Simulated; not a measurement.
C54 TiSi2 (1 0 0) on silicon (0 0 1), 2 Te added to 5 surface sites at each interface (film strained to the substrate, started from cuts of the bulks and a machine-learned relaxation)

A periodic stack without vacuum, C54 TiSi2 (1 0 0) on silicon (0 0 1), 2 Te added to 5 surface sites at each interface (film strained to the substrate, started from cuts of the bulks and a machine-learned relaxation): substrate slab Si60, film Si32Ti16Te4, surface cells [[-3, -1], [-1, -2]] and [[-2, -1], [0, -1]], film strained by +1.0 and +4.6 %, outermost planes Si/Si and SiTi/SiTi as cut, which need not be the usual terminations and can put a slab off its formula. The film's indices take its axes in order of length: (1 0 0) is normal to the shortest axis, and is (0 1 0) in the usual setting of C54 TiSi2.

The start was prepared with a machine-learned potential, and the result is one local minimum, with the in-plane cell held and forces under 0.04 eV/Å; the film can end far from its bulk form.

Method: PBE (plane waves to 420 eV, PAW). Spin–orbit coupling is left out; the runs are not spin-polarised. Its k-point mesh 3×3×1, Fermi–Dirac width 0.05 eV.

interface area: 74.8 Å²
period: 28.96 Å
gaps between the outermost planes at the two interfaces: 1.17 and 1.16 Å
Si–Ti contacts across the interfaces within 1.22 times the sum of covalent radii: 6, mean 2.80 Å
Si–Te contacts across the interfaces within 1.22 times the sum of covalent radii: 6, mean 2.62 Å
hole barrier (PBE): 0.04 eV
electron barrier (PBE): 0.57 eV

```
Ti4Si23Te
1.0
    8.64879    -0.00006     0.02681
   -0.00007     8.64874     0.04038
   -0.47761    -3.16753    28.94823
Si Ti Te
92 16 4
Direct
  0.78699   0.70739   0.06000
  0.42511   0.88209   0.05474
  0.60899   0.28441   0.04943
  0.22609   0.47646   0.05840
  0.98353   0.08575   0.05747
  0.64596   0.84973   0.00484
  0.16540   0.89729   0.03114
  0.41970   0.40048   0.00273
  0.04118   0.65430   0.03929
  0.77371   0.10150   0.00377
  0.90922   0.42421   0.14951
  0.51699   0.61584   0.15305
  0.69857   0.03101   0.15272
  0.30684   0.21974   0.15049
  0.11520   0.82021   0.15086
  0.70516   0.50027   0.10120
  0.32385   0.70080   0.10484
  0.50280   0.11225   0.10103
  0.10388   0.29893   0.10281
  0.89977   0.91240   0.10947
  0.81567   0.75589   0.24541
  0.41322   0.95596   0.24644
  0.61386   0.35729   0.24652
  0.21414   0.55274   0.24556
  0.01181   0.15419   0.24462
  0.61099   0.83957   0.19916
  0.21308   0.03746   0.19844
  0.41066   0.43452   0.19872
  0.01395   0.63751   0.19789
  0.80947   0.24430   0.19837
  0.91901   0.48628   0.33972
  0.51603   0.69436   0.34021
  0.72091   0.08772   0.34099
  0.31799   0.28790   0.33957
  0.11603   0.88484   0.33986
  0.71496   0.57471   0.29350
  0.31379   0.77142   0.29249
  0.51925   0.17264   0.29356
  0.11531   0.36845   0.29219
  0.91618   0.97148   0.29272
  0.81870   0.81495   0.43562
  0.42016   0.01800   0.43763
  0.61380   0.42400   0.42931
  0.21817   0.63007   0.43717
  0.03887   0.21619   0.43361
  0.61969   0.90840   0.38920
  0.22786   0.09691   0.38566
  0.40981   0.51224   0.38574
  0.01716   0.70253   0.38776
  0.82569   0.30382   0.38781
  0.88696   0.46374   0.50720
  0.49768   0.68803   0.53487
  0.76193   0.21504   0.49907
  0.36931   0.43586   0.53384
  0.14319   0.98708   0.53579
  0.70260   0.63410   0.48115
  0.32801   0.83792   0.48913
  0.50543   0.25398   0.47889
  0.14460   0.43262   0.48362
  0.94522   0.02388   0.47993
  0.95362   0.84626   0.67555
  0.46004   0.33316   0.66529
  0.09439   0.31701   0.65987
  0.57599   0.82251   0.65963
  0.85980   0.09581   0.71397
  0.36356   0.58796   0.70647
  0.16765   0.08000   0.71028
  0.65774   0.57965   0.71160
  0.94132   0.35340   0.74932
  0.43514   0.84722   0.74711
  0.12367   0.84739   0.75043
  0.62214   0.34827   0.75105
  0.80454   0.62475   0.64578
  0.31254   0.10654   0.63985
  0.23068   0.52435   0.62711
  0.73433   0.03241   0.63693
  0.91155   0.86988   0.82662
  0.42791   0.37126   0.82808
  0.12029   0.38344   0.82545
  0.61803   0.88296   0.83119
  0.83632   0.15065   0.88030
  0.35473   0.64260   0.87804
  0.21452   0.16012   0.86367
  0.71884   0.65561   0.87259
  0.99775   0.37695   0.90201
  0.49392   0.87258   0.91042
  0.06544   0.95995   0.89177
  0.57668   0.44548   0.89941
  0.87155   0.61185   0.78818
  0.37677   0.11003   0.78752
  0.19297   0.61453   0.78840
  0.68786   0.11456   0.79199
  0.26012   0.81904   0.66338
  0.77989   0.32563   0.66980
  0.02931   0.58400   0.70550
  0.52888   0.08651   0.70662
  0.27975   0.34813   0.74565
  0.76592   0.84800   0.74772
  0.02933   0.04348   0.62310
  0.51830   0.55662   0.61880
  0.28585   0.87775   0.83191
  0.78543   0.37907   0.83256
  0.03944   0.64497   0.86864
  0.52037   0.14288   0.87504
  0.29536   0.39521   0.91551
  0.78256   0.91065   0.91972
  0.02520   0.11257   0.79131
  0.52553   0.61632   0.79220
  0.74855   0.36712   0.57959
  0.05913   0.74314   0.57627
  0.33066   0.12910   0.96270
  0.01855   0.75072   0.95886
```
